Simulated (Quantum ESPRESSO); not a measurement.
Input and output of a self-consistent single point for SiO2 (P3_121, 9 atoms in the cell) (Quantum ESPRESSO).

Level of theory: PBE, GBRV 1.5 ultrasoft (PBE) pseudopotentials (plane waves; Quantum ESPRESSO).

The change in words: lattice scaled by 0.985; ecutwfc: 40 Ry → 24 Ry; ecutrho: 200 Ry → 120 Ry. Reference geometry:
```
SiO2
1.0
    4.96166     0.00000     0.00000
   -2.48083     4.29693     0.00000
    0.00000     0.00000     5.48290
Si O
3 6
Cartesian
  1.31754   2.28205   0.00000
  2.32657   0.00000   1.82763
 -1.16329   2.01487   3.65527
  0.31023   1.77631   4.30347
  0.78739   3.67744   0.64820
 -1.09762   3.14011   2.47584
  1.38321   1.15682   1.17943
  2.79106   2.52062   4.83469
  3.26822   0.61949   3.00706
```

Reference input (self-consistent single point, DFT, PBE, plane waves, GBRV 1.5 ultrasoft (PBE) pseudopotentials): ecutwfc = 40 Ry; ecutrho = 200 Ry; occupations = fixed; potentials = {Si: si_pbe_v1.uspp.F.UPF, O: o_pbe_v1.2.uspp.F.UPF}; K_POINTS = automatic 5 5 4 0 0 0; nbnd = 32; conv_thr = 1e-10 Ry. This run's input differs from it in these lines:

```diff
@@ -12,4 +12,4 @@
   ntyp = 2,
-  ecutwfc = 40,
-  ecutrho = 200,
+  ecutwfc = 24,
+  ecutrho = 120,
   occupations = 'fixed',
@@ -24,5 +24,5 @@
 CELL_PARAMETERS angstrom
-   4.9616623828     0.0000000000     0.0000000000
-  -2.4808311914     4.2969256685     0.0000000000
-   0.0000000000     0.0000000000     5.4828970000
+   4.8872373485     0.0000000000     0.0000000000
+  -2.4436186743     4.2324716982     0.0000000000
+   0.0000000000     0.0000000000     5.4006540000
 ATOMIC_POSITIONS crystal
```

The program printed (abridged):

```
     Self-consistent Calculation

     iteration #  1     ecut=    24.00 Ry     beta= 0.70

     total energy              =    -222.35780141 Ry
     estimated scf accuracy    <       1.97318350 Ry

     iteration #  2     ecut=    24.00 Ry     beta= 0.70

     total energy              =    -222.91599839 Ry
     estimated scf accuracy    <       1.07058627 Ry

     iteration #  3     ecut=    24.00 Ry     beta= 0.70

     total energy              =    -223.11138828 Ry
     estimated scf accuracy    <       0.00872948 Ry

   [... 6 blocks of this kind left out ...]

     iteration # 10     ecut=    24.00 Ry     beta= 0.70

     total energy              =    -223.11349870 Ry
     estimated scf accuracy    <          2.6E-10 Ry

     iteration # 11     ecut=    24.00 Ry     beta= 0.70
     End of self-consistent calculation

     highest occupied, lowest unoccupied level (ev):     2.6382    8.6385

!    total energy              =    -223.11349870 Ry
     estimated scf accuracy    <          4.2E-12 Ry

     convergence has been achieved in  11 iterations

     Forces acting on atoms (cartesian axes, Ry/au):

     atom    1 type  1   force =    -0.00040805   -0.00070677    0.00000000
     atom    2 type  1   force =     0.00081610    0.00000000   -0.00000000
     atom    3 type  1   force =    -0.00040805    0.00070677    0.00000000
     atom    4 type  2   force =     0.00797758   -0.01327726   -0.00907533
     atom    5 type  2   force =     0.00750965    0.01354742   -0.00907533
     atom    6 type  2   force =    -0.01548723   -0.00027016   -0.00907533
   [... lines left out ...]

     Total force =     0.043997     Total SCF correction =     0.000003

          total   stress  (Ry/bohr**3)                   (kbar)     P=     -318.34
  -0.00216219  -0.00000000   0.00000000         -318.07       -0.00        0.00
  -0.00000000  -0.00216219   0.00000000           -0.00     -318.07        0.00
  -0.00000000  -0.00000000  -0.00216764           -0.00       -0.00     -318.87

   JOB DONE.
```

The run converged in 11 iterations. Against the reference run the free energy rises by 671 meV/atom, the pressure goes from 0.28 to -31.83 GPa, the largest force goes from 0.048 to 0.462 eV/Å and the gap on the mesh goes from 5.773 to 6.000 eV. The large negative pressure and most of the energy rise are artefacts of the too low cutoff (24 Ry), not the response of SiO2 to compression, which by itself would raise the pressure.

The starting cell comes from a database of computed structures (which also holds hypothetical and non-ambient phases and stackings), without a prior relaxation at this level. Its lattice was rescaled by a random factor within 2.5 % of one. For this run, on top of that: lattice scaled by 0.985.
